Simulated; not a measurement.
# A computed series for Lu: pressure series

The parent structure is Lu in the hcp (Mg type) structure (space group P6_3/mmc, No. 194; a = 3.504 Å, c = 5.452 Å).

Cell and atoms are relaxed at each pressure.

The values are results of r2SCAN (plane waves to 500 eV, PAW, without spin-orbit coupling), earlier PAW set, not measurements.

| pressure (GPa) | volume per atom (Å³/atom) |
|---|---|
| -2 | 30.377 |
| -1 | 29.644 |
| 0 | 28.990 |
| 0.3 | ? |
| 0.7 | 28.571 |
| 1.5 | 28.124 |
| 5 | 26.462 |
| 7.5 | 25.490 |
| 10 | 24.648 |

Problem. Fit the third-order Birch–Murnaghan form P(V) = (3B₀/2)[(V₀/V)^(7/3) − (V₀/V)^(5/3)]·[1 + (3/4)(B₀′ − 4)((V₀/V)^(2/3) − 1)] (squares taken in P) to the rows shown and predict the withheld row.

Solution. Least squares on the printed values gives V₀ = 28.994 Å³/atom, B₀ = 46.7 GPa, B₀′ = 3.4; this predicts 28.811 Å³/atom, and the run gives 28.809 Å³/atom, 0.002 lower.

Load acts through the strain it causes; cell and atoms are relaxed under it. Whether these cells are dynamically stable was not tested. No other phases were tried under pressure.

The program is a first-principles code.
